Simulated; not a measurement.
Polymorphs of Si, the program with PBEsol, rigid bands; geometry: cell and atoms relaxed with PBEsol.
- Fd-3m, primitive cell of 2: a = b = c = 3.842 Å, α = β = γ = 60.00°
- P6_3/mmc, primitive cell of 4: a = b = 3.825 Å, c = 6.324 Å, α = β = 90.00°, γ = 120.00°

| Space group | volume per atom (Å³) | band gap | electron conductivity mass | hole conductivity mass | Seebeck coefficient, n-type 1e19 cm⁻³ |
|---|---|---|---|---|---|
| Fd-3m | 20.1 | 0.46 eV | 0.28 mₑ | 0.32 mₑ | … |
| P6_3/mmc | 20.0 | 0.30 eV | 0.28 mₑ | 0.42 mₑ | … |

**Question.** Some entries are withheld; supply them.

**Answer.** 
- Fd-3m, Seebeck coefficient, n-type 1e19 cm⁻³: -309 μV/K
- P6_3/mmc, Seebeck coefficient, n-type 1e19 cm⁻³: -305 μV/K

Masses are for dilute carriers at 300 K, harmonic means over directions unless an axis is named. Seebeck coefficients are for the stated density at 300 K, with one relaxation time for all states and whether or not that doping can be reached. Spin-orbit coupling is left out.

Si (P6_3/mmc) is not the form stable at room temperature and pressure; it is a metastable, high-pressure, high- or low-temperature or hypothetical form.
